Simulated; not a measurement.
Base system: CsSnI$_{3}$ in the cubic perovskite structure (space group Pm-3m, No. 221; a = 6.130 Å).

Levels (PAW): PBEsol (420 eV, spin-orbit coupling left out); HSE06 (420 eV, scalar-relativistic without spin-orbit coupling).

Its gap is 0.10 eV with PBEsol and 0.45 eV with HSE06.

Now apply this change: a negative pressure, −1 GPa.

With PBEsol the gap becomes 0.39 eV.

### Question
If the HSE06 correction stayed the same, what would the HSE06 gap be, and what does the HSE06 run give?

### Answer
A rigid correction of +0.35 eV gives 0.74 eV. The HSE06 run gives 0.78 eV, so the correction itself changes by +0.04 eV.

Single points use the geometry relaxed with PBEsol. HSE06 was sampled on its mesh, a few special points and the semilocal edge points, so its gap is an upper bound. Spin-orbit coupling, missing from the scalar runs, can matter with I. Load acts through the strain it causes; cell and atoms are relaxed under it. No phonon test of stability was made. Many cubic perovskites are stable only at high temperature; tilts and polar distortions were not tested. A zero or small gap of CsSnI3 can be the functional's error rather than a property of the material.
